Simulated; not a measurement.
The reference is WS$_{2}$ (space group P6_3/mmc, No. 194; a = 3.115 Å, c = 11.772 Å; layered, stacked along the Cartesian z axis).

The values are results of DFT with PBEsol-D3(BJ), PAW potentials and a 420 eV plane-wave cutoff, no spin-orbit coupling, not measurements.

Strains are applied to the cell and any free atomic positions relax.

One change was made to it. Results:

```csv
quantity,base,after
largest internal atomic displacement,–,0.075 Å
energy relative to the base (free energy F),0 meV/atom,+35 meV/atom
"pressure (mean of the normal stresses, compression positive)",0.00 GPa,-6.72 GPa
```

Question: What was done to the base?
(A) isotropic strain +0.60 %
(B) isotropic strain +3.00 %
(C) isotropic strain +1.80 %
(D) isotropic strain +2.40 %
(E) isotropic strain +1.20 %

Answer: B, isotropic strain +3.00 %. For comparison, the energy relative to the base in the other runs: isotropic strain +2.40 % gives +23 meV/atom; isotropic strain +1.80 % gives +13 meV/atom; isotropic strain +0.60 % gives +1.5 meV/atom; isotropic strain +1.20 % gives +5.9 meV/atom.

No phonon test of stability was made.
